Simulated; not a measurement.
Cl on the 1x1 (100) surface of rock-salt MgO (cut with top plane Mg + O), one in a 2x2 cell: adsorption energies (eV for each) against ½ Cl2(g) (plane waves, PAW). Structures relaxed with PBE; the other functionals are single points on them, with slab and gas at the same level. No dispersion, zero-point or thermal terms. Rows are starts at which the adsorbate stayed; left out, since it moved away, changed or didn't bind there, or the run didn't converge: top O.

Set-up: 33 atoms, 6.4 Å thick at the start under the adsorbate (thin: gaps and levels are the slab's own); mesh 3x3x1; 0.01 eV smearing; dipole correction on; 16 atoms held, the rest relaxed; each run with such symmetry as its start has; spin-polarised, no spin-orbit, no U, no dispersion correction.

| site | PBE | RPBE | r2SCAN |
|---|---|---|---|
| top Mg | 0.49 | 0.51 | 0.50 |
| hollow Mg-Mg-O-O | 0.39 | 0.44 | 0.30 |
| bridge Mg-O (span 2.1 Å) | 0.16 | 0.22 | -0.03 |

RPBE moves the energies by 0.05 eV on average against PBE and puts 'bridge Mg-O (span 2.1 Å)' lowest, as PBE does. r2SCAN moves the energies by -0.09 eV on average against PBE and puts 'bridge Mg-O (span 2.1 Å)' lowest, as PBE does.

The program is a quantum-chemistry and plane-wave code.
